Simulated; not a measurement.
Band-edge transport in semiconductors and insulators: CdSe (F-43m) under several functionals (unnamed code with spin-orbit coupling). The PBE cell:

```cif
data_Cd4Se4
_chemical_formula_sum 'Cd4 Se4'
_space_group_name_H-M_alt 'F-43m'
_space_group_IT_number 216
_space_group_name_Hall 'F -4 2 3'
_cell_length_a 6.19570
_cell_length_b 6.19570
_cell_length_c 6.19570
_cell_angle_alpha 90.000
_cell_angle_beta 90.000
_cell_angle_gamma 90.000
loop_
_atom_site_label
_atom_site_type_symbol
_atom_site_symmetry_multiplicity
_atom_site_Wyckoff_symbol
_atom_site_fract_x
_atom_site_fract_y
_atom_site_fract_z
_atom_site_occupancy
Cd1 Cd 4 a 0.00000 0.00000 0.00000 1
Se1 Se 4 c 0.25000 0.25000 0.25000 1
```
(The calculation used a cell of 2 atoms; values per cell refer to that cell.)

```tsv
Functional	cell relaxed with	volume (Å³/atom)	band gap	hole conductivity mass	Seebeck coefficient, p-type 1e19 cm⁻³
PBE	PBE	29.73	0.38 eV	0.84 mₑ	317 μV/K
PBEsol	PBEsol	28.11	0.36 eV	0.76 mₑ	305 μV/K
r2SCAN	r2SCAN	28.84	(withheld)	(withheld)	(withheld)
```

### Question
Given the cheaper levels, estimate the r2SCAN row.

### Answer

- r2SCAN, band gap: 0.93 eV
- r2SCAN, hole conductivity mass: 0.79 mₑ
- r2SCAN, Seebeck coefficient, p-type 1e19 cm⁻³: 315 μV/K

For the band gap, PBE gives 0.38 eV and r2SCAN 0.93 eV: PBE lies 59 % below.

The PBE and r2SCAN rows stand on cells whose volumes differ by 3.1 %, so the difference holds the effect of the cell as well as that of the functional.

Masses are for dilute carriers at 300 K, harmonic means over directions unless an axis is named. Seebeck coefficients are for the stated density at 300 K, with one relaxation time for all states and whether or not that doping can be reached.
